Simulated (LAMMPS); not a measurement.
One boundary with several potentials: a symmetric tilt boundary about [1-10] in Mo (bcc), boundary plane (114) of one grain on (-1-14) of the other, Σ9.

The levels:
- MEAM MoCoNiVFeAlCr_2nn.meam: classical force field (static), pair style meam, file MoCoNiVFeAlCr_2nn.meam (LAMMPS); Wang, J., Kwon, H., Kim, H.S. et al. A neural network model for high entropy alloy design. npj Comput Mater 9, 60 (2023).
- SNAP Mo_Chen_PRM2017.snap: machine-learned potential (static), pair style snap, file Mo_Chen_PRM2017.snap (LAMMPS)
- SNAP Mo_Zuo_JPCA2020.quadratic.snap: machine-learned potential (static), pair style snap, file Mo_Zuo_JPCA2020.quadratic.snap (LAMMPS); Y. Zuo, C. Chen, X, Li, Z. Deng, Y. Chen, J. Behler, G. Csányi, A. V. Shapeev, A. P. Thompson, M. A. Wood, S. P. Ong, "Performance and Cost Assessment of Machine Learning Interatomic Potentials" J. Phys. Chem. A 124, 4, 731-745 (2020)
- SNAP Mo_Zuo_JPCA2020.snap: machine-learned potential (static), pair style snap, file Mo_Zuo_JPCA2020.snap (LAMMPS); Y. Zuo, C. Chen, X, Li, Z. Deng, Y. Chen, J. Behler, G. Csányi, A. V. Shapeev, A. P. Thompson, M. A. Wood, S. P. Ong, "Performance and Cost Assessment of Machine Learning Interatomic Potentials" J. Phys. Chem. A 124, 4, 731-745 (2020)

```json
[
 {"potential": "MEAM MoCoNiVFeAlCr_2nn.meam", "energy": "1.90 J/m²", "excess volume": "0.32 Å", "lattice constant": "3.147 Å"},
 {"potential": "SNAP Mo_Chen_PRM2017.snap", "energy": "1.99 J/m²", "excess volume": "0.46 Å", "lattice constant": "3.160 Å"},
 {"potential": "SNAP Mo_Zuo_JPCA2020.quadratic.snap", "energy": "2.00 J/m²", "excess volume": "0.33 Å", "lattice constant": "3.170 Å"},
 {"potential": "SNAP Mo_Zuo_JPCA2020.snap", "energy": "1.87 J/m²", "excess volume": "0.29 Å", "lattice constant": "3.169 Å"}
]
```
